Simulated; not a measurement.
Consider a 24-atom cell of (Hf,Ce)O2 started in the polar orthorhombic (Pca2_1) structure, site fractions Hf 0.500, Ce 0.500, short-range order 0.00 among the nearest mixed sites of the first mixed sublattice (0 is random, a negative value favours unlike neighbours), space group P1 at the end, its cell sheared by up to 3° against the end member's. Its start:

```
CELL_PARAMETERS angstrom
      5.45630     0.00094    -0.02177
      0.00174    10.52410     0.00492
     -0.02115     0.00241     5.30229
ATOMIC_POSITIONS crystal
  Hf 0.52415 0.37139 0.28757
  Ce 0.52498 0.86367 0.25824
  Ce 0.98303 0.38011 0.79989
  Hf 0.97413 0.85867 0.74950
  Ce 0.49721 0.12717 0.78376
  Hf 0.45093 0.62636 0.77976
  Ce 0.01233 0.12276 0.29222
  Hf 0.03128 0.63189 0.26963
  O  0.82828 0.48292 0.14765
  O  0.82068 0.98068 0.01491
  O  0.61690 0.47966 0.61536
  O  0.72751 0.98785 0.53004
  O  0.20119 0.99912 0.60446
  O  0.13504 0.53558 0.59622
  O  0.32587 0.02234 0.10412
  O  0.33024 0.52206 0.09647
  O  0.27601 0.26567 0.52670
  O  0.28464 0.75010 0.51730
  O  0.24835 0.26720 0.04125
  O  0.19957 0.75685 0.00676
  O  0.72861 0.24780 0.04998
  O  0.71515 0.73081 0.97669
  O  0.76684 0.25038 0.53176
  O  0.79709 0.73895 0.49174
```

The numbers are results of PBE (plane waves to 420 eV, PAW), not measurements. No spin–orbit coupling; the runs are not spin-polarised; PBE gaps are too small against experiment; cerium has no Hubbard term. Its k-point mesh 4×2×4, Fermi–Dirac width 0.01 eV.

**Question.** Predict the alloy's volume, bond lengths and gap.

**Answer.** 
- volume per atom = 12.79 Å³
- Ce–O bonds (within 1.22 times the sum of covalent radii) = 2.369 Å on average, from 2.147 to 2.665 (32)
- Hf–O bonds (within 1.22 times the sum of covalent radii) = 2.171 Å on average, from 2.011 to 2.517 (27)
- check of the structure type = not passed: over a tenth of the atoms count other neighbours than the ideal type within 1.2 times their shortest bond (scaled by covalent radii), so no mixing enthalpy is given
- PBE gap over the mesh and listed points off it = 1.72 eV
